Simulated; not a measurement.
For AuAl2 (Fm-3m), PBEsol, DFPT electron-phonon coupling, linearised Boltzmann equation gives a transport coupling λ_tr = 0.308 and a Drude plasma energy ħω_p = 7.50 eV.

### Question
Estimate the resistivity at 300 K from the high-temperature formula ρ = 2π λ_tr k_B T / (ħ ε₀ ω_p²), and say how the full Boltzmann solution compares.

### Answer
The scattering rate is 1/τ = 2π λ_tr k_B T/ħ = 7.60e13 s⁻¹ and ω_p = 1.14e16 s⁻¹, so ρ ≈ 6.61 μΩ·cm. The Boltzmann solution gives 6.05 μΩ·cm, somewhat below the estimate.

A metal at this level (no band gap). Only scattering by harmonic phonons is included (no impurities, grain boundaries, electron-electron scattering or thermal expansion). Spin-orbit coupling is left out, which matters with elements this heavy. Halving the electron mesh (24x24x24) moves the resistivity by up to 8 % at 300 K, the coupling by up to 2 %. Smearing 0.20 eV; phonons on a 4x4x4 q mesh, which this run doesn't test.
